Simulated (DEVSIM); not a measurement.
System: TaN/Ta2O5/p-Ge capacitor, at 400 K.

```
layer (left to right)  material  thickness (nm)  Na (cm⁻³)
---------------------  --------  --------------  ---------
1                         Ta2O5            21.0          -
2                            Ge            2500     5.5e16
```

Metal gate on the left, work function 4.4 eV. Fixed charge at the semiconductor interface -1.8e10 cm⁻² (in units of +e); interface traps 2.5e10 cm⁻² eV⁻¹, uniform in energy, neutral level at 0.5 of the gap above the valence band.

Constants are typed, rounded textbook-type inputs, not results; the design itself was drawn at random and stands for no fabricated device. Values at 300 K; Nc and Nv go as T^1.5, mobilities as T to minus their exponent, the gap by Varshni's rule with the affinity fixed.

```
parameter         Ta2O5        Ge
----------------  -----  --------
gap (eV)            4.4     0.664
affinity (eV)       3.3         4
permittivity         24        16
Nc (cm⁻³)             -   1.04e19
Nv (cm⁻³)             -      6e18
Varshni α (eV/K)      -  0.000477
Varshni β (K)         -       235
```

DEVSIM, 1D Poisson equation in equilibrium, Boltzmann statistics, complete ionisation; no quantum confinement or tunnelling. Metal contacts follow the ideal Schottky-Mott rule: no Fermi-level pinning, no interface dipoles.

The Ta2O5 thickness was swept, all else fixed.

```json
[
 {"Ta2O5 thickness (μm)": "0.0084", "capacitance of the dielectric stack (μF/cm²)": "2.53", "threshold voltage (band bending 2φF) (V)": "[?]", "minimum of the low-frequency capacitance (μF/cm²)": "[?]"},
 {"Ta2O5 thickness (μm)": "0.012", "capacitance of the dielectric stack (μF/cm²)": "1.77", "threshold voltage (band bending 2φF) (V)": "0.25", "minimum of the low-frequency capacitance (μF/cm²)": "0.208"},
 {"Ta2O5 thickness (μm)": "0.015", "capacitance of the dielectric stack (μF/cm²)": "1.42", "threshold voltage (band bending 2φF) (V)": "0.26", "minimum of the low-frequency capacitance (μF/cm²)": "0.202"},
 {"Ta2O5 thickness (μm)": "0.018", "capacitance of the dielectric stack (μF/cm²)": "1.18", "threshold voltage (band bending 2φF) (V)": "0.27", "minimum of the low-frequency capacitance (μF/cm²)": "0.195"},
 {"Ta2O5 thickness (μm)": "0.021", "capacitance of the dielectric stack (μF/cm²)": "1.01", "threshold voltage (band bending 2φF) (V)": "0.29", "minimum of the low-frequency capacitance (μF/cm²)": "0.189"},
 {"Ta2O5 thickness (μm)": "0.025", "capacitance of the dielectric stack (μF/cm²)": "0.850", "threshold voltage (band bending 2φF) (V)": "0.30", "minimum of the low-frequency capacitance (μF/cm²)": "0.183"}
]
```

Task: Some entries are withheld; supply them.

Result: 
- 0.0084, threshold voltage (band bending 2φF) (V): 0.24
- 0.0084, minimum of the low-frequency capacitance (μF/cm²): 0.214
